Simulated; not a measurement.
```xyz
16
Lattice="3.8734 0.0000 0.0000 -1.9367 3.3545 0.0000 0.0000 0.0000 48.1000" Properties=species:S:1:pos:R:3 pbc="T T T"
S      1.9367     1.1182     9.3771
In     0.0000     2.2363    10.5718
In     0.0000     2.2363    13.3695
S      1.9367     1.1182    14.5571
S      0.0000     0.0000    17.4413
In     1.9367     1.1182    18.6282
In     1.9367     1.1182    21.4246
S      0.0000     0.0000    22.6101
S      0.0000     2.2363    25.4894
In    -1.9367     3.3545    26.6759
In    -1.9367     3.3545    29.4723
S      0.0000     2.2363    30.6587
S      1.9367     1.1182    33.5424
In     0.0000     2.2363    34.7305
In     0.0000     2.2363    37.5283
S      1.9367     1.1182    38.7229
```

All values below come from PBE+D3(BJ) (plane waves to 420 eV, PAW). No spin–orbit coupling; PBE gaps are too small against experiment. Its k-point mesh 9×9×1, Fermi–Dirac width 0.01 eV. A dipole correction is on.

Task: Name the layers and their stacking, and give its gap.

Result: 4 layers of InS, started at parallel, shifted by (1/3,2/3) (facing atoms over hollows or bridges; InS a predicted or substrate-bound sheet, here free).
The step of the vacuum level across the stack (top less bottom) comes out as +0.05 eV and the PBE gap over the mesh and listed points off it is 1.06 eV, direct. The valence and conduction edges under the vacuum level of the lower face is 5.88 and 4.82 eV.
